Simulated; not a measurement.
## A computed series for ZnSiP2: response to strain

Base system: ZnSiP2 in the chalcopyrite structure (space group I-42d, No. 122).

```yaml
crystal:
  lattice:
    - [-2.67654, 2.67654, 5.22259]
    - [2.67654, -2.67654, 5.22259]
    - [2.67654, 2.67654, -5.22259]
  atoms:
    - { symbol: Zn, position: [0.00000, 0.00000, 0.00000] }
    - { symbol: Zn, position: [0.75000, 0.25000, 0.50000] }
    - { symbol: Si, position: [0.50000, 0.50000, 0.00000] }
    - { symbol: Si, position: [0.25000, 0.75000, 0.50000] }
    - { symbol: P, position: [0.87500, 0.86045, 0.48545] }
    - { symbol: P, position: [0.13955, 0.62500, 0.01455] }
    - { symbol: P, position: [0.37500, 0.38955, 0.51455] }
    - { symbol: P, position: [0.61045, 0.12500, 0.98545] }
```

Cartesian axes are those of the cell as printed.

Strains are applied to the cell and any free atomic positions relax.

All numbers come from an electronic-structure code, PBEsol, PAW, cutoff 420 eV, without spin-orbit coupling.

Candidates:
(a) uniaxial strain ε_xx = +1.50 %
(b) uniaxial strain ε_xx = +2.25 %
(c) uniaxial strain ε_xx = +0.75 %
(d) uniaxial strain ε_xx = +3.00 %

Notes on the quantities. energy relative to the base: free energy F.

### Question
Order them by energy relative to the base, lowest first.

### Answer
(c) uniaxial strain ε_xx = +0.75 % (+0.5 meV/atom), (a) uniaxial strain ε_xx = +1.50 % (+1.9 meV/atom), (b) uniaxial strain ε_xx = +2.25 % (+4.2 meV/atom), (d) uniaxial strain ε_xx = +3.00 % (+7.4 meV/atom)

No phonon test of stability was made.
